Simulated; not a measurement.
For PbI2 (R-3m, No. 166, 6 atoms in the primitive rhombohedral cell; a and c are those of the hexagonal cell, three times as large; start mp-540789), PBE (plane waves, PAW) gives:

* **lattice parameter a**: 4.675 Å
* **c axis length**: 46.980 Å

**Question.** What does PBE-D4 (PAW) give for the same quantities?

**Answer.** 
- lattice constant a: 4.545 Å (falls by 2.8 %)
- lattice parameter c: 41.974 Å (decreases by 11 %)

Changes are worked out from the printed values.

Unless a cell is named, each level is at its own relaxed cell (PBE 49.39, PBE-D4 41.73 Å³/atom).

Levels without +SOC leave out spin–orbit coupling, which shifts energies and cells of such heavy elements.

Caveats: the relaxation could not lower the start's symmetry, so the cell can be a saddle point above a distorted one (PBE, PBE-D4). The program's density-functional and Hartree–Fock values are scalar-relativistic unless marked +SOC, with PAW data made under PBE.

A start named mp-… is a Materials Project structure, which need not be a measured phase.
